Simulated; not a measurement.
What biaxial strain −1.65 %, plane normal [001], relaxed out of plane does to KTaO3

Take KTaO₃ in the cubic perovskite structure (space group Pm-3m, No. 221; a = 3.9893 Å) as the base. Axes: x, y, z lie along the cube axes.

Modification: compressive biaxial strain of 1.65 % in the plane normal to [001], as in epitaxy on a mismatched substrate; the out-of-plane cell vector relaxes, while symmetry holds the atoms at their centrosymmetric sites.

Level of theory: r2SCAN, PAW, 500 eV (no spin-orbit coupling), earlier PAW set. k-mesh 8×8×8 (Γ-centred); smearing 0.05 eV (Fermi–Dirac).

The volume per atom shrinks by 0.34 Å³, from 12.70 Å³ to 12.36 Å³ and the space group becomes P4/mmm (No. 123) (base: Pm-3m (No. 221)). The energy grows by 12 meV/atom and the pressure (mean of the normal stresses, compression positive) increases by 62.59 kbar, from 0.1 kbar to 62.6 kbar. The band gap rises by 0.04 eV, from 2.64 eV to 2.68 eV and the gap character comes out as indirect, A → Γ. The smallest direct gap goes up by 0.026 eV, from 3.30 eV to 3.32 eV and the out-of-plane strain comes out as +0.62 %. The ratio −ε⊥/ε∥ comes out as 0.38 and the mean in-plane stress (compression positive) is +9.4 GPa.

Final structure (turned so that z lies along the plane normal):

```xyz
5
Lattice="3.9235 0.0000 0.0000 0.0000 3.9235 0.0000 0.0000 0.0000 4.0140" Properties=species:S:1:pos:R:3 pbc="T T T"
K      0.0000     0.0000     0.0000
Ta     1.9617     1.9617     2.0070
O      0.0000     1.9617     2.0070
O      1.9617     1.9617     0.0000
O      1.9617     0.0000     2.0070
```

Spin-orbit coupling, missing from the scalar runs, can matter with Ta. No phonon test of stability was made, and a polar (ferroelectric) shift of the atoms, which compressive strain can favour in this incipient ferroelectric, was not allowed for. Labels are those of the standard path for the cell's own space group.
